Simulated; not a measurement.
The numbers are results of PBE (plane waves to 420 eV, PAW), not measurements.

Electrostatic potential energy of an electron, averaged over planes parallel to the surface, in eV from the Fermi level, for H on the unreconstructed (0001) surface of MoP (top plane P), one in a 2x2 cell, started at the site 'over Mo at depth 1.6 Å':

(z (Å), V (eV)): (5.22, 5.56); (5.51, 5.56); (5.80, 5.56); (6.09, 5.55); (6.38, 5.55); (6.67, 5.55); (6.96, 5.54); (7.25, 5.52); (7.54, 5.48); (7.83, 5.37); (8.12, 5.12); (8.41, 4.52); (8.70, 3.14); (8.99, -0.08); (9.28, -5.93); (9.57, -10.44); (9.86, -10.99); (10.15, -8.14); (10.44, -6.11); (10.73, -9.90); (11.02, -15.41); (11.31, -17.62); (11.60, -14.81); (11.89, -9.20); (12.18, -5.85); (12.47, -8.42); (12.76, -11.78); (13.05, -12.01); (13.34, -9.08); (13.63, -6.66); (13.92, -10.00); (14.21, -15.42); (14.50, -17.87); (14.79, -15.39); (15.08, -9.96); (15.37, -6.59); (15.66, -9.00); (15.95, -11.99); (16.24, -11.82); (16.53, -8.53); (16.82, -6.00); (17.11, -9.38); (17.40, -14.94); (17.69, -17.62); (17.98, -15.23); (18.27, -9.53); (18.56, -5.37); (18.85, -7.29); (19.14, -10.90); (19.43, -11.58); (19.72, -7.54); (20.01, -1.12); (20.30, 2.79); (20.59, 4.48); (20.88, 5.22); (21.17, 5.54); (21.46, 5.68); (21.75, 5.74); (22.04, 5.77); (22.33, 5.78); (22.62, 5.79); (22.91, 5.79); (23.20, 5.79); (23.49, 5.79); (23.78, 5.79)

Slab: 29 atoms, 9.6 Å thick at the start under the adsorbate (thin: gaps and levels are the slab's own); k 5x5x1, smearing 0.1 eV, dipole-corrected; 12 atoms held, the rest relaxed; held to the start's symmetry, so lower structures may exist; no spin, no spin-orbit, no U, no dispersion correction.

**Question.** The surface cell has an area of 36.42 Å². What dipole along the normal does the step between the two vacuum levels imply?

**Answer.** the top vacuum level lies 0.23 eV above the bottom one; p = −ε₀ A ΔV/e gives -0.047 e·Å a cell.
